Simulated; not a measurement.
Consider YN in the rock salt structure (space group Fm-3m, No. 225; a = 4.856 Å). Axes: x, y, z lie along the cube axes.

One thing is altered: a pure shear with ε_xy = ε_yx = -0.0165, atoms relaxed at fixed cell.

Levels (PAW): PBEsol (420 eV, spin-orbit coupling left out); r2SCAN (500 eV, no spin-orbit coupling).

The geometry is relaxed with PBEsol.

```
Quantity               Result
--------------------  -------
PBEsol band gap          zero
PBEsol gap character   absent
PBEsol pressure       0.0 GPa
```

With r2SCAN at the same geometry, the band gap goes from zero to 0.45 eV; the gap character goes from absent to indirect, Γ → X; the pressure goes from zero to 4.3 GPa.

Single points use the geometry relaxed with PBEsol. Their cutoffs differ, which shifts pressures a little. A case with no gap was solved on a k-mesh chosen for an insulator, which is coarse for it. The cells carry an imposed strain or load. No phonon test of stability was made. All final runs are without spin polarisation. The zero or small gap of YN can change with the level of theory. Labels are those of the standard path for the cell's own space group.
